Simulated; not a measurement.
The reference is black phosphorus, P (space group Cmce, No. 64; a = 3.3227 Å, b = 10.1867 Å, c = 4.1593 Å; layered, stacked along the Cartesian y axis; relaxed with 0.1 eV smearing). Axes: x, y, z lie along a, b, c of the conventional cell.

Level of theory: PBE-D3(BJ), PAW, 420 eV (no SOC).

One change was made to it. Results:

| quantity | base | after |
|---|---|---|
| pressure (mean of the normal stresses) | 0.0 GPa | 0.7 GPa |
| energy relative to the base (free energy F) | 0 meV/atom | +2.2 meV/atom |
| largest internal atomic displacement | – | 0.020 Å |
| band gap | zero | zero |

Question: Which of these changes matches the shifts?
A) isotropic strain +1.01 %
B) tensor shear ε_xy = −0.63 %
C) uniaxial strain ε_yy = −2.24 %
D) isotropic strain −1.65 %

Answer: C, uniaxial strain ε_yy = −2.24 %. For comparison, the pressure in the other runs: isotropic strain +1.01 % gives -1.3 GPa; isotropic strain −1.65 % gives 2.4 GPa; tensor shear ε_xy = −0.63 % gives 0.0 GPa.

No symmetry-breaking start was tried, so stability is untested. Black phosphorus is in fact a narrow-gap semiconductor: the zero gap of the reference is a miss of this level of theory, at its own relaxed cell.
